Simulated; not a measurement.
**Short convergence ladders for Rb2Te (Fm-3m, 3 atoms in the cell)**

```
CELL_PARAMETERS angstrom
      0.00000     4.26826     4.26826
      4.26826     0.00000     4.26826
      4.26826     4.26826     0.00000
ATOMIC_POSITIONS crystal
  Rb 0.25000 0.25000 0.25000
  Rb 0.75000 0.75000 0.75000
  Te 0.00000 0.00000 0.00000
```

Base method: LDA (PW92), default PAW files made with PBE (plane waves).

Base settings: basis.ecutwfc = 420 eV; kpoints.mp_grid.grid = 5 5 5; hamiltonian.xc = lda; hamiltonian.pseudopotentials = {kind: paw} (the program's default PAW files); scf.occupations.method = fermi_dirac; scf.occupations.width = 0.05 eV.

The count of work is k-points × plane waves × bands × iterations; it is no time. Core times come from one kind of shared machine, to one figure; runs under 30 s give none.

**Zone-centre phonons against the cutoff**

In this ladder: scf.occupations.method = fixed; scf.occupations.width = default; phonons.method = dfpt; phonons.dielectric = true; phonons.rigid_motions = translations.

The mesh stays at the base's, so the ladder's end is converged at best in this setting alone.

Frequencies are those of the unrelaxed cell, without the LO-TO term of polar crystals.

Only quantities that move along the ladder and can be compared are tabulated.

```tsv
basis.ecutwfc	highest zone-centre frequency (cm⁻¹)	lowest optical frequency (cm⁻¹)	core time / last (rough)
210 eV	69.3	63.5	0.5
250 eV	74.8	66.3	0.5
295 eV	74.2	66.0	0.5
355 eV	74.0	65.9	0.4
420 eV	74.1	65.9	0.6
505 eV	74.1	65.9	0.5
630 eV	74.1	65.9	1
```

Coarsest basis.ecutwfc that holds the highest zone-centre frequency within 2 cm⁻¹ of the last step, with all finer ones: 250 eV; the step before is off by 4.8 cm⁻¹.

Coarsest basis.ecutwfc that holds the lowest optical frequency within 1 cm⁻¹ of the last step, with all finer ones: 250 eV; the step before is off by 2.4 cm⁻¹.

**The dielectric constant against the mesh**

In this ladder: scf.occupations.method = fixed; scf.occupations.width = default; dielectric = true; dielectric.field_mesh = kpoints.

Only quantities that move along the ladder and can be compared are tabulated.

```tsv
kpoints.mp_grid.grid	mean ε∞	core time / last (rough)
2 2 2	3.185	–
3 3 3	3.480	–
4 4 4	3.551	–
5 5 5	3.571	–
7 7 7	3.579	0.2
8 8 8	3.580	0.3
10 10 10	3.580	0.5
12 12 12	3.580	1
```

Coarsest kpoints.mp_grid.grid that holds the mean ε∞ within 0.01 of the last step, with all finer ones: 5 5 5; the step before is off by 0.029.

**The size of the supercell around a displaced atom**

On Rb2Te (Fm-3m, 6 atoms in the cell), and larger cells.

Steps: 2 x 1 x 1 supercell, one Rb atom moved by 0.02 angstrom along z; 2 x 2 x 1 supercell, one Rb atom moved by 0.02 angstrom along z; and so on, with the mesh thinned in proportion.

Only quantities that move along the ladder and can be compared are tabulated.

```csv
atoms,largest change of a force by the displacement (eV/Å),count of work / last,core time / last (rough)
6,0.0224,0.30,0.2
12,0.0239,0.50,0.4
24,0.0233,1.0,1
```

Smallest size that holds the largest change of a force by the displacement within 0.0005 eV/Å: not settled: the last two steps still differ by 0.0006 eV/Å, over half the tolerance, so the ladder does not show it.

On the base run: the starting cell comes from a database of computed structures (which also holds hypothetical and non-ambient phases and stackings), without a prior relaxation at this level. Its lattice was rescaled by up to half a per cent.

Left out of this page: 1 run of the series stopped by limits of time or memory.

Keys are those of the program.
